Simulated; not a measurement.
Data:

```
CELL_PARAMETERS angstrom
      6.16775     0.00000     0.00000
      0.00000     6.16775     0.00000
      0.00000     0.00000     6.32211
ATOMIC_POSITIONS crystal
  Cs 0.00000 0.00000 0.00000
  Sn 0.50000 0.50000 0.50000
  I  0.00000 0.50000 0.50000
  I  0.50000 0.50000 0.00000
  I  0.50000 0.00000 0.50000
```

No spin polarisation.

The values are results of PBE (plane waves to 420 eV, PAW, scalar-relativistic without spin-orbit coupling), earlier PAW set, not measurements. Γ-centred 6×6×6 mesh, Fermi–Dirac width 0.05 eV.

### Question
Predict the band gap, in-plane stress and gap character.

### Answer
The band gap is 0.23 eV, the mean in-plane stress (compression positive) is +0.8 GPa and the gap character is direct at A.

With I present, leaving out spin-orbit coupling can change the band edges. The cells carry an imposed strain or load. Whether these cells are dynamically stable was not tested. The cell was made from CsSnI3 in the cubic perovskite structure (space group Pm-3m, No. 221) by this change: biaxial strain −1.65 %, plane normal [001], relaxed out of plane. Many cubic perovskites are stable only at high temperature; tilts and polar distortions were not tested. The zero or small gap of CsSnI3 under biaxial strain −1.65 %, plane normal [001], relaxed out of plane can change with the level of theory.

The program is a first-principles code.
